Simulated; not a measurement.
Step 2 of the relaxation of Ca interstitial in graphite, charge 0: positions (Å) and forces (eV/Å). Calculation: PBE-D3(BJ), PAW (plane waves to 420 eV). 3×3×4 Γ-centred k-points, no spin polarisation. The relaxation began from host sites, with small random moves. Other starts of this defect can end lower.

```
65
Lattice="9.8597 0.0000 0.0000 -4.9298 8.5387 0.0000 0.0000 0.0000 6.7497" Properties=species:S:1:pos:R:3:forces:R:3 pbc="T T T"
C      0.0187    -0.0266     1.7851   -1.2068    0.5950    0.6409
C     -0.0336    -0.0012     4.9720    1.0734   -1.1297   -2.1911
C      0.0140     1.4117     1.9293   -0.4264   -0.6503    2.2861
C      1.2555     0.7165     4.9400   -0.5732    0.1064   -1.6676
C     -1.2171     2.1090     1.8134   -1.5875    0.9255    0.4005
C     -1.2535     2.1117     5.0018   -1.7396    2.8839   -1.9073
C     -1.2572     3.5679     1.7227    0.7066   -1.7572    0.2754
C     -0.0028     2.8673     5.0301   -0.3275    1.6444   -2.4699
C     -2.4715     4.2633     1.6886   -0.5254    0.3288   -0.0221
C     -2.4640     4.2751     5.0509   -0.2141    0.3430   -0.0200
C     -2.4611     5.6904     1.6756   -0.0640   -0.0690   -0.0773
C     -1.2341     4.9869     5.0592    0.2915    0.2496   -0.0194
C     -3.6941     6.3998     1.6725   -0.4034   -0.7032   -0.0521
C     -3.7003     6.4022     5.0484    0.1283    0.3784   -0.0785
C     -3.7115     7.8022     1.6882    1.3939    0.6109    0.1854
C     -2.4668     7.1131     5.0538   -0.4395    0.4508   -0.1508
C      2.4649    -0.0114     1.6664    0.0176    0.0821    0.2497
C      2.4459     0.0198     5.0154    1.4129   -1.0318   -0.0009
C      2.4814     1.4209     1.6869   -1.2043   -0.4605    0.4162
C      3.7004     0.7192     5.0584   -0.4398    0.1230   -0.0732
C      1.2221     2.1130     1.8137    1.4380    1.6135    0.3252
C      1.2347     2.1714     5.0003    1.8377   -0.1021   -2.6344
C      1.2116     3.5705     1.7044    0.6084   -1.3744    0.4523
C      2.4599     2.8647     5.0498    0.4852   -0.3430   -0.1101
C     -0.0264     4.2556     1.7014    0.6254    1.3066    0.0745
C      0.0193     4.2913     5.0492   -1.4878   -0.6561   -0.0118
C     -0.0015     5.6921     1.6806   -0.3086   -0.5091    0.0040
C      1.2297     4.9919     5.0579    0.6977    0.0193   -0.0006
C     -1.2332     6.4000     1.6780   -0.0508    0.0103   -0.0517
C     -1.2403     6.4098     5.0672    0.3178   -0.0367    0.0050
C     -1.2375     7.8249     1.6694   -0.0242   -0.1131   -0.0438
C     -0.0010     7.1226     5.0658   -0.2105   -0.1462    0.0319
C      4.9248    -0.0031     1.6813    0.1211    0.2810   -0.0700
C      4.9254     0.0028     5.0738   -0.1301    0.0692    0.0042
C      4.9312     1.4198     1.6814   -0.2299   -0.0804   -0.0752
C      6.1520     0.7168     5.0637   -0.0907   -0.4242   -0.0568
C      3.6927     2.1324     1.6789    0.5479    0.2888   -0.0582
C      3.6993     2.1387     5.0624   -0.1660    0.0667   -0.0521
C      3.6919     3.5601     1.6911    0.0809   -0.3704   -0.0489
C      4.9281     2.8531     5.0652   -0.2392   -0.1462   -0.0059
C      2.4657     4.2673     1.6833   -0.7001    0.1430   -0.0340
C      2.4656     4.2761     5.0603   -0.0015    0.5686    0.0042
C      2.4595     5.6936     1.6786    0.0316   -0.1832   -0.1207
C      3.6984     4.9855     5.0589   -0.0901   -0.1342    0.0382
C      1.2274     6.3978     1.6792    0.1439    0.1120   -0.0390
C      1.2220     6.4071     5.0627    0.1031    0.1983    0.0427
C      1.2286     7.8259     1.6772   -0.2441   -0.5138   -0.0547
C      2.4602     7.1104     5.0538   -0.2773   -0.4916   -0.0521
C      7.3821    -0.0174     1.6801    0.3213    0.3434    0.2559
C      7.3668    -0.0266     5.0364    0.3253    1.3582   -0.2652
C      7.3810     1.3989     1.7179    0.8841    0.7774    0.1961
C      8.5838     0.7161     4.9497   -0.5823   -1.6261   -1.1497
C      6.1640     2.1337     1.6946   -0.1304   -0.3011   -0.0667
C      6.1547     2.1356     5.0514   -0.0686    0.3589   -0.0524
C      6.1557     3.5511     1.6914    0.1618    0.1273    0.0361
C      7.3708     2.8684     5.0219    0.9364   -1.3335    0.1645
C      4.9275     4.2622     1.6884   -0.1391    0.1894    0.0243
C      4.9255     4.2691     5.0592    0.2440    0.1875    0.0239
C      4.9257     5.6880     1.6833    0.2347   -0.1340   -0.0461
C      6.1601     4.9812     5.0596   -0.2064    0.0985   -0.0101
C      3.6962     6.3957     1.6718    0.0859    0.6576   -0.0322
C      3.6894     6.4025     5.0460    0.4523    0.2761   -0.0766
C      3.7028     7.8370     1.6859   -0.1955   -1.1960    0.2908
C      4.9282     7.1343     5.0137   -0.5265   -0.9480    0.1321
Ca     0.0538     1.4212     6.5526   -0.4585   -0.8100    7.3873
```

The cell's energy here lies 3.00 eV above the relaxed end, reached after 10 steps.
